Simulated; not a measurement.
**silicon (1 1 1) on zinc-blende BAs (1 1 1) (film strained to the substrate, faces as cut)**

A periodic stack without vacuum, silicon (1 1 1) on zinc-blende BAs (1 1 1) (film strained to the substrate, faces as cut): substrate slab As20B20, film Si24, surface cells [[-2, 2], [-2, 0]] and [[1, -2], [2, -1]], film strained by +1.5 and +1.5 %, faces B/As and Si/Si as cut (like faces can put a slab off its formula).

The start was prepared with a machine-learned potential, and the result is one local minimum, with the in-plane cell held and forces under 0.04 eV/Å; the film can end far from its bulk form.

Values marked by level come from PBE (plane waves to 420 eV, PAW); HSE06 (plane waves to 420 eV, PAW). Geometries and values that name no level are of the first. No spin–orbit coupling; PBE gaps are too small against experiment. Its k-point mesh 4×4×1, Fermi–Dirac width 0.05 eV. HSE06 ran on meshes of its own (7×7×7, 3×3×5); its edges and gaps are taken over the mesh and over extra points off it, mostly where PBE has its edges.

- interface area = 40.1 Å²
- period = 26.45 Å
- gaps between the outermost planes at the two interfaces = 2.27 and 1.98 Å
- As–Si contacts across the interfaces within 1.22 times the sum of covalent radii = 3, mean 2.52 Å
- B–Si contacts across the interfaces within 1.22 times the sum of covalent radii = 3, mean 2.12 Å
- two interfaces = unlike, so that offsets are their mean
- valence offset, film less substrate (PBE, at the middle of a substrate layer that carries a field) = +0.07 eV
- valence offset, film less substrate (HSE06 edges on the PBE line-up, at the middle of a substrate layer that carries a field) = +0.12 eV
- conduction offset (HSE06 edges on the PBE line-up, at the middle of a substrate layer that carries a field) = -0.65 eV
- spin-polarised check at this geometry = falls back to no moment
- slope of the mean potential energy in the substrate = +2.2 MV/cm × e

```
As5B5Si6
1.0
    6.80122     0.00030    -0.09147
    3.40138     5.89000     0.03516
    2.05705     2.57167    26.46319
As B Si
20 20 24
Direct
  0.50059   0.33240   0.06503
  0.01697   0.33985   0.06413
  0.54004   0.82238   0.06498
  0.01056   0.86241   0.06491
  0.18764   0.95480   0.17048
  0.68377   0.95223   0.17108
  0.17813   0.45817   0.17049
  0.68467   0.44729   0.17065
  0.85081   0.56531   0.27595
  0.34981   0.56948   0.27562
  0.85006   0.06559   0.27593
  0.34990   0.06915   0.27554
  0.51023   0.18773   0.38066
  0.01766   0.17471   0.38075
  0.52216   0.68313   0.38065
  0.01689   0.68093   0.38112
  0.20461   0.77558   0.48592
  0.68234   0.81718   0.48585
  0.16354   0.29454   0.48592
  0.68331   0.29463   0.48908
  0.35041   0.67817   0.05315
  0.88497   0.68187   0.03641
  0.34534   0.15702   0.03650
  0.82072   0.22163   0.03642
  0.01686   0.30039   0.14354
  0.50920   0.29863   0.14525
  0.01686   0.80738   0.14510
  0.52475   0.79096   0.14523
  0.68361   0.91230   0.24997
  0.18445   0.91529   0.24940
  0.68381   0.41122   0.24968
  0.18204   0.41621   0.24940
  0.35009   0.53210   0.35458
  0.85348   0.52383   0.35481
  0.35003   0.02905   0.35406
  0.84674   0.02718   0.35480
  0.01170   0.13261   0.45935
  0.50718   0.15745   0.45925
  0.01686   0.64155   0.46055
  0.53137   0.63772   0.45923
  0.35589   0.23590   0.60451
  0.68474   0.56367   0.60448
  0.01246   0.90710   0.60444
  0.68517   0.90495   0.57486
  0.02890   0.25138   0.57490
  0.33898   0.59471   0.57485
  0.01741   0.50991   0.72321
  0.35065   0.84466   0.72018
  0.68389   0.17513   0.72631
  0.35593   0.19211   0.69436
  0.68536   0.51782   0.69435
  0.01065   0.86309   0.69431
  0.67590   0.78309   0.84171
  0.02619   0.10946   0.84174
  0.34950   0.45954   0.84176
  0.01719   0.46465   0.81387
  0.35051   0.80022   0.80915
  0.68389   0.13032   0.81590
  0.34794   0.08402   0.96153
  0.70987   0.36730   0.96148
  0.99287   0.72217   0.96144
  0.66911   0.74088   0.93142
  0.03002   0.05836   0.93147
  0.35165   0.41906   0.93150
```
